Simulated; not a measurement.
Input:

```xyz
12
Lattice="4.9927 0.0000 0.0000 0.0000 4.9927 0.0000 0.0000 0.0000 6.9339" Properties=species:S:1:pos:R:3 pbc="T T T"
Si     1.5045     1.5045     3.4670
Si     0.9918     4.0008     5.2004
Si     3.4882     3.4882     0.0000
Si     4.0008     0.9918     1.7335
O      0.5314     1.1913     2.2196
O      1.3050     3.0277     3.9531
O      4.4613     3.8014     5.6866
O      3.6876     1.9650     0.4861
O      3.0277     1.3050     2.9808
O      3.8014     4.4613     1.2473
O      1.9650     3.6876     6.4478
O      1.1913     0.5314     4.7143
```

Space group of this cell: P4_12_12. The cell is taken as given.

Level of theory: r2SCAN (plane waves, PAW).

The current runs along the normal of the first two printed vectors; no spin-orbit coupling. Scaled by the factor s: both lengths across the current (ions clamped). Meshes 6×6×6 and 6×6 across the current in all rows.

```json
[
 {"s": "0.98", "mean pressure (GPa)": "7.8", "band gap (eV)": "6.54"},
 {"s": "1.00", "mean pressure (GPa)": "0.1", "band gap (eV)": "6.34"},
 {"s": "1.02", "mean pressure (GPa)": "-6.4", "band gap (eV)": "?"}
]
```

Problem. Take the slope of the band gap against ln s from the two given rows, extrapolate to s = 1.02, and say what the run there gives.

Solution. Slope = (6.54 − 6.34) / ln 0.98 = -9.90 eV. The line gives 6.34 + (-9.90) × ln 1.02 = 6.14 eV. The run gives 6.09 eV, 0.05 eV under the line, roughly a quarter of the predicted step.
